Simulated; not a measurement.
# Thickness series in As

Consider As in the A7 type structure (space group R-3m, No. 166; layered).

As has the trigonal space group R-3m, hexagonal axes (No. 166), Pearson symbol hR2. Cell: a = 3.7454 Å, b = 3.7454 Å, c = 9.7545 Å, α = 90.00°, β = 90.00°, γ = 120.00°. As on 6c is surrounded by 3 As at 2.517 Å and 3 As at 2.920 Å (octahedral). (Neighbours: up to the widest gap in distance over summed covalent radii, below 1.35, at either atom.)
(The calculation used a cell of 2 atoms; values per cell refer to that cell.)

Free-standing slabs (2 atom(s) a layer) normal to the stacking axis with 15 Å of vacuum; in-plane cell relaxed.

Levels (PAW): PBEsol-D3(BJ) (420 eV, no SOC); r2SCAN (500 eV, scalar-relativistic without spin-orbit coupling).

Band gaps by level, all at the geometries relaxed with PBEsol-D3(BJ):

```csv
case,PBEsol-D3(BJ),r2SCAN
base,zero,zero
1 layer,1.40 eV,[?]
2 layers,zero,[?]
3 layers,zero,zero
```

Task: Complete the table.

Result: 
- 1 layer, r2SCAN: 1.76 eV
- 2 layers, r2SCAN: 0.14 eV

Single points use the geometry relaxed with PBEsol-D3(BJ). Whether these cells are dynamically stable was not tested. Bulk As in the A7 structure is a semimetal, so its zero gap is real; a zero or small gap of the thin slabs can be the functional's error.
